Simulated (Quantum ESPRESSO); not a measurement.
```
Li3Ag
1.0
   -2.10280     2.10280     3.65758
    2.10280    -2.10280     3.65758
    2.10280     2.10280    -3.65758
Li Ag
3 1
Direct
  0.25000   0.75000   0.50000
  0.75000   0.25000   0.50000
  0.50684   0.50684   0.00000
  0.00000   0.00000   0.00000
```

Method: PBEsol, GBRV 1.5 ultrasoft (PBESOL) pseudopotentials (plane waves; Quantum ESPRESSO).

The set-up and first iterations of a Quantum ESPRESSO log for Li3Ag (I4mm, 4 atoms in the cell):

```
     Message from routine iosys:
     BEWARE:  force calculation with tetrahedra (not recommanded)
     Message from routine iosys:
     BEWARE: stress calculation with tetrahedra (not recommanded)
     Message from routine setup:
     using ibrav=0 with symmetry is DISCOURAGED, use correct ibrav instead
     [opt_tetra]  Optimized tetrahedron method is used.
     G-vector sticks info
     --------------------
     sticks:   dense  smooth     PW     G-vecs:    dense   smooth      PW
     Sum        1981     985    299                42271    14915    2487

     bravais-lattice index     =            0
     lattice parameter (alat)  =       8.9081  a.u.
     unit-cell volume          =     436.5615 (a.u.)^3
     number of atoms/cell      =            4
     number of atomic types    =            2
     number of electrons       =        28.00
     number of Kohn-Sham states=           18
     kinetic-energy cutoff     =      40.0000  Ry
   [... lines left out ...]
     Q(r) pseudized with  6 coefficients,  rinner =    1.300   1.300   1.300
                                                       1.300   1.300

     atomic species   valence    mass     pseudopotential
     Li                3.00     6.94000     Li( 1.00)
     Ag               19.00   107.86820     Ag( 1.00)

      8 Sym. Ops. (no inversion) found

   Cartesian axes

     site n.     atom                  positions (alat units)
         1        Li     tau(   1) = (   0.4460790   0.0000000   0.3879520  )
         2        Li     tau(   2) = (   0.0000000   0.4460790   0.3879520  )
         3        Li     tau(   3) = (   0.0000000   0.0000000   0.7865106  )
         4        Ag     tau(   4) = (   0.0000000   0.0000000   0.0000000  )

     number of k points=    18 (tetrahedron method)
                       cart. coord. in units 2pi/alat
        k(    1) = (   0.0000000   0.0000000   0.0000000), wk =   0.0160000
        k(    2) = (   0.2241755   0.2241755   0.0000000), wk =   0.0640000
        k(    3) = (   0.4483510   0.4483510   0.0000000), wk =   0.0640000
   [... 15 lines left out ...]

     Dense  grid:    42271 G-vectors     FFT dimensions: (  54,  54,  54)

     Smooth grid:    14915 G-vectors     FFT dimensions: (  36,  36,  36)

     Initial potential from superposition of free atoms

     starting charge      26.1475, renormalised to      28.0000
     Self-consistent Calculation

     iteration #  1     ecut=    40.00 Ry     beta= 0.40

     total energy              =    -323.43636656 Ry
     estimated scf accuracy    <      34.09088794 Ry

     iteration #  2     ecut=    40.00 Ry     beta= 0.40

     total energy              =    -338.99520161 Ry
     estimated scf accuracy    <      10.47076311 Ry

     iteration #  3     ecut=    40.00 Ry     beta= 0.40

     total energy              =    -338.72519510 Ry
     estimated scf accuracy    <       2.47560787 Ry
```

Problem. How does the run end?

Solution. The run ended unconverged after 100 iterations. It gives no final result for the task that was set. The log goes on:

```
   [... 95 blocks of this kind left out ...]

     iteration # 99     ecut=    40.00 Ry     beta= 0.40

     total energy              =    -338.68987118 Ry
     estimated scf accuracy    <       0.00001854 Ry

     iteration #100     ecut=    40.00 Ry     beta= 0.40

     total energy              =    -338.68987124 Ry
     estimated scf accuracy    <       0.00000058 Ry
     End of self-consistent calculation

     convergence NOT achieved after 100 iterations: stopping

   JOB DONE.
```

The starting cell comes from a database of computed structures (which also holds hypothetical and non-ambient phases and stackings), without a prior relaxation at this level. Its lattice was rescaled by up to half a per cent. One atom was moved a little off its site on purpose.

The run was DFT, PBEsol, plane waves, GBRV 1.5 ultrasoft (PBESOL) pseudopotentials. Main settings of its input:

* **ecutwfc**: 40 Ry
* **ecutrho**: 320 Ry
* **occupations**: tetrahedra_opt
* **potentials**: {Li: li_pbesol_v1.4.uspp.F.UPF, Ag: ag_pbesol_v1.4.uspp.F.UPF}
* **K_POINTS**: automatic 5 5 5 0 0 0
* **conv_thr**: 1e-09 Ry
* **mixing_beta**: 0.4
